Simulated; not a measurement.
SiS₂ (Ibam, No. 72), treated with PBE (PAW).

Run with plane-wave cutoff 520 eV, 8×8×8 k mesh, Fermi–Dirac smearing 0.01 eV, scalar-relativistic PAW data made under PBE.

Cell (relaxed at this level):

```
CELL_PARAMETERS angstrom
     -2.79634     3.19063     5.51832
      2.79634    -3.19063     5.51832
      2.79634     3.19063    -5.51832
ATOMIC_POSITIONS crystal
  Si 0.00000 0.75000 0.75000
  Si 0.00000 0.25000 0.25000
  S  0.71446 0.89558 0.81888
  S  0.07670 0.39558 0.68112
  S  0.92330 0.60442 0.31888
  S  0.28554 0.10442 0.18112
```

### Question
What does this level give for the bulk modulus, band gap, smallest direct gap on the k points sampled and Γ–Γ gap?

### Answer

- bulk modulus: 1.00 GPa
- band gap: 3.09 eV (indirect)
- smallest direct gap on the k points sampled: 3.43 eV
- Γ–Γ gap: 4.02 eV

Note: the cell is over a tenth larger than the published one: the level's own overestimate first of all, though another phase or state, or a fault of the published cell, is possible; the bulk modulus comes from volumes at which shape and atoms were relaxed; the cell has widely spaced layers and the level no dispersion term, so their spacing and the moduli can rest on weak binding.

Static lattice: no zero-point or thermal effects.
